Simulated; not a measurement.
A user runs the unnamed code on Cs₂KYF₆ (P1, 10 atoms in the cell) and asks whether the run is sound. The aim is a self-consistent single point with DFT, LDA (PW92), plane waves, default PAW files made with PBE.

Input as run:

Unnamed-code input:
```yaml
# Cs2KYF6
crystal:
  lattice:
    - [0.000000, 4.722500, 4.722500]
    - [4.722500, 0.000000, 4.722500]
    - [4.722500, 4.722500, 0.000000]
  atoms:
    - { symbol: F, position_ang: [2.153281, 4.642340, 4.727223] }
    - { symbol: F, position_ang: [4.635138, 2.179590, 4.706755] }
    - { symbol: F, position_ang: [7.335582, 4.690430, 4.708677] }
    - { symbol: F, position_ang: [4.680630, 7.274020, 4.655516] }
    - { symbol: F, position_ang: [4.807779, 4.725985, 2.204057] }
    - { symbol: F, position_ang: [4.702070, 4.765796, 7.303460] }
    - { symbol: K, position_ang: [4.773333, 4.732658, 4.706590] }
    - { symbol: Y, position_ang: [-0.006569, 0.011055, 0.032019] }
    - { symbol: Cs, position_ang: [2.358582, 2.315376, 2.375724] }
    - { symbol: Cs, position_ang: [7.062683, 7.165260, 7.082480] }
basis:
  ecutwfc: 420.0
  ecutrho_ratio: 2
kpoints:
  mp_grid: { grid: [3, 3, 3] }
hamiltonian:
  xc: lda
  pseudopotentials: { kind: paw }
scf:
  occupations: { method: cold, width: 0.1 }
output:
  forces: true
  eigenvalues: true
  stress: true
```

Output (repeated stretches shortened):

```
WARN basis.ecutrho_ratio = 2 (ecutrho = 840 eV) is below the records' recommended cutoff
settings of this run that can trade accuracy for cost: basis.ecutrho_ratio < 4. Do not mix this run's numbers with those of runs without the same settings …
   [... lines left out ...]
Space group: P1 (ITA 1), of the structure as read, at distance tolerance 5.9e-5 Å
k-points: 14 of 27 (time reversal used)
PAW frozen core: F, regenerated for the run's functional, and the local potential with it
PAW frozen core: K, regenerated for the run's functional, and the local potential with it
PAW frozen core: Y, regenerated for the run's functional, and the local potential with it
PAW frozen core: Cs, regenerated for the run's functional, and the local potential with it
Initial density: superposition of atomic densities (neutral atoms: chi_scale 0, normalization atom), corrected by the library's trained network
Initial wavefunctions: pseudopotential atomic-orbital guess
Eigensolver: davidson
Functional: x = slater, c = lda
SCF iter   1: F=—  HF=-21031.045142 eV  |F-HF|=—  |Δ(HF+E_count)|=         —  Δρ=1.52e-2  dr2=3.66e-1  ethr=1.77e-3  ⟨swp⟩=8.2  Hψ=2938  notcnv=0
all-band conjugate gradients solve this SCF's bands
preconditioner: auto → Resta (q_TF=auto, 2.322 Å⁻¹)
SCF iter   2: F=—  HF=-21030.954867 eV  |F-HF|=—  |Δ(HF+E_count)|=   9.03e-2  S|Δr|=    0.00e0  Δρ=5.59e-3  dr2=2.43e-2  ethr=4.57e-4  ⟨swp⟩=2.4  Hψ=1415  notcnv=0  defer=25
   [... lines left out ...]
SCF iter   5: F=—  HF=-21030.947214 eV  |F-HF|=—  |Δ(HF+E_count)|=   1.47e-5  S|Δr|=    0.00e0  Δρ=1.50e-4  dr2=2.89e-5  ethr=1.30e-7  ⟨swp⟩=2.0  Hψ=1198  notcnv=0  defer=25
SCF iter   6: F=—  HF=-21030.947211 eV  |F-HF|=—  |Δ(HF+E_count)|=   2.44e-6  S|Δr|=    0.00e0  Δρ=2.65e-5  dr2=9.02e-7  ethr=3.62e-8  ⟨swp⟩=2.0  Hψ=1203  notcnv=0  defer=25
SCF iter   7: F=-21030.947212 eV  HF=-21030.947212 eV  |F-HF|=5.35e-8  |Δ(HF+E_count)|=   5.83e-7  S|Δr|=    0.00e0  Δρ=4.60e-6  dr2=4.98e-8  ethr=1.25e-10  ⟨swp⟩=10.6  Hψ=3033  notcnv=0
SCF 1 converged in 7 iterations: F = -21030.947212 eV  dr2 = 4.98e-8
Stability not checked (fill_not_monotonic)
Free energy (F): -21030.947212 eV
Internal energy: -21030.947212 eV  (E = F + TS)
E sigma→0 (E₀):  -21030.947212 eV
Fermi energy:    4.650438 eV
--- Forces (eV/Å), atoms counted from 1 ---
  atom   1  F     -0.02842944     0.06134759     0.02619024
  atom   2  F      0.08292211    -0.21825140     0.05404075
  atom   3  F     -0.46393649    -0.02059582     0.05818618
  atom   4  F      0.00880713     0.27068929     0.07170545
   [... lines left out ...]
  P = ⅓ Tr σ = -2.6369 GPa (-26.369 kbar)
  The stress holds the Pulay correction, which leaves out the density cutoff's part. Without it, at fixed plane waves, as pw.x and ABINIT print it …
settings of this run that can trade accuracy for cost: basis.ecutrho_ratio < 4. Do not mix this run's numbers with those of runs without the same settings …
```

### Question
Is this run sound? If not, what is wrong?

### Answer
The run is not sound. The fault is a density cutoff or grid that is too coarse. The charge density holds wave vectors up to twice those of the orbitals (four times the energy cutoff), and augmentation charges need more still. To fix it, restore the density cutoff. The run converged in 7 iterations without an error; against the sound input the free energy falls by 2.7 meV/atom, the pressure goes from -2.99 to -2.64 GPa, the largest force stays at 0.529 eV/Å and the gap on the mesh stays at 6.313 eV. The full log also holds (shortened here): “WARN basis.ecutrho_ratio = 2 (ecutrho = 840 eV) is below the records' recommended cutoff”. At a fixed set of plane waves, without the program's Pulay estimate, the pressure is -3.12 GPa against -3.48 GPa.

An input that runs soundly differs in these lines (not the only fix; some lines may just follow from the change or write a value another way):
```diff
-  ecutrho_ratio: 2
```

With that input, the run converged in 7 iterations: free energy E − TS (on the zero of these files) -21030.9198 eV; top of the valence band (on the code's own zero) 1.42 eV; gap on the k-point mesh 6.31 eV; pressure -2.99 GPa; largest force (vector length) 0.529 eV/Å (DFT, LDA (PW92), plane waves, default PAW files made with PBE).

On the sound input: the starting cell comes from a database of published, mostly measured structures (it also holds non-ambient and calculated ones), without a prior relaxation at this level. Its atoms were displaced at random from the sites of space group no. 225. The unnamed code's pressure includes its estimate of the finite-basis (Pulay) stress.
